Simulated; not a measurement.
CH4 on monolayer graphene

Model: monolayer graphene, 5x5 cell, one far atom fixed; cell 12.3 x 12.3 Å at 60°; in-plane lattice constant set by hand. Calculation: PBE-D3(BJ) (plane waves to 420 eV, PAW). k mesh 3 x 3 x 1. The slab states were run without spin polarisation. At both tops in the table CH3 has left its H and is not yet bonded to the sheet, so it is radical-like, and the second step ends with CH3 and H on the same sublattice, which also favours unpaired spins. Leaving out spin puts such states too high, so these barriers and the second reaction energy are likely overestimated. Cell and mesh are as stated and are not converged limits. Barriers come from a climbing-image nudged elastic band between relaxed ends, or a saddle search from its top (force threshold 0.05 eV/Å), without zero-point or thermal terms. A partial Hessian shows a single imaginary mode at each top, within the atoms moved. The ends were relaxed from one prepared geometry each.

```csv
step,adsorption (eV),barrier (eV),reaction energy (eV),product desorption (eV),outcome
"CH4 dissociates at its C-H bond, C on C and H on C (ending with C(24)-H(a1), C(25)-C(a0))",-0.14,4.26,2.48,-,single barrier
"CH4 dissociates at its C-H bond, C on C and H on C (ending with C(15)-H(a3), C(25)-C(a0))",-,4.30,3.54,-,single barrier
```

A negative sign marks an exothermic change. Adsorption energies are against the free molecule and the surface state that the step starts from.

Further steps, each starting from the end of the first row:
- the adsorbed fragment of CH4 loses a further H (ending with C(26)-H(a3), C(34)-C(a0)): barrier 3.24 eV, reaction energy 2.50 eV (formed: C(26)-H(a3), C(34)-C(a0); broken: C(a0)-H(a3)). This end has three bonded sheet atoms on one sublattice and one on the other, which favours unpaired spins, so without spin polarisation its reaction energy is likely overestimated too.
- the adsorbed H takes a H ligand off the fragment of CH4 and the pair desorbs (ending with C(26)-C(a0), H(a1)-H(a2)): barrier 2.32 eV, reaction energy 0.69 eV (formed: C(26)-C(a0), H(a1)-H(a2); broken: C(24)-H(a1), C(a0)-H(a2)).
